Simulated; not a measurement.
MgO (rock salt), cell Mg32O32, begun in the crystal structure [in the run: it stayed crystalline; mean temperature 2816 K (target 2850 K); under uneven stress (diagonal components 0.7 GPa apart)]; MD at a mean temperature of 2816 K and a mean pressure of 1.5 GPa, 1.1 ps sampled (in preparation the cell's shape was held), k-points: Γ only, no spin polarisation or spin-orbit coupling.

Prepared at the same level. The cell wasn't fully relaxed to the target pressure: the run's mean is 1.5 GPa. On the run's last frame a denser k-mesh moved the forces by 0.008 eV/Å rms, the static pressure by 0.02 GPa and the free energy by -7 meV/atom, which is about how far such values are converged. Warnings of the run: stress scf threshold loose, symmetry auto disabled.

Question: What O-Mg-O angle; Kohn-Sham gap at the supercell's Γ point, along the run; first peak of g(O-O) does r2SCAN give?

Answer: 
O-Mg-O angle: mean 105°, spread 32°, most frequent near 88°
Kohn-Sham gap at the supercell's Γ point, along the run: mean 3.04 eV, spread 0.23, from 2.27 to 3.57 eV
first peak of g(O-O): 3.06 Å, height 3.4
